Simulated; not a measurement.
Consider PbTe in the rock salt structure (space group Fm-3m, No. 225; a = 6.3796 Å).

Computed with DFT with LDA, PAW potentials and a 420 eV plane-wave cutoff, without spin-orbit coupling.

One change was made to it. Results:

The electron mass becomes 0.11 mₑ along k, 0.092 mₑ across (at L) (base: 0.24 mₑ along k, 0.095 mₑ across (at L)); the band gap decreases by 0.36 eV (0.57 eV → 0.21 eV); the gap character stays direct at L; the shortest interatomic distance drops by 14.1 pm, from 319.0 pm to 304.9 pm.

Problem. Which change produced these results?
(A) pressure 4.5 GPa
(B) pressure −1 GPa
(C) pressure 2.1 GPa
(D) pressure 9 GPa
(E) pressure −2 GPa

Solution. D, pressure 9 GPa. For comparison, the band gap in the other runs: pressure 4.5 GPa gives 0.38 eV; pressure −1 GPa gives 0.62 eV; pressure 2.1 GPa gives 0.48 eV; pressure −2 GPa gives 0.67 eV.

With Pb and Te present, leaving out spin-orbit coupling can change the band edges. Load acts through the strain it causes; cell and atoms are relaxed under it. Effective masses come from finite differences of ±0.01 Å⁻¹. Along k means along the line from Γ to the band edge. No phonon test of stability was made. No other phases were tried under pressure. The zero or small gap of PbTe under pressure 9 GPa can change with the level of theory.
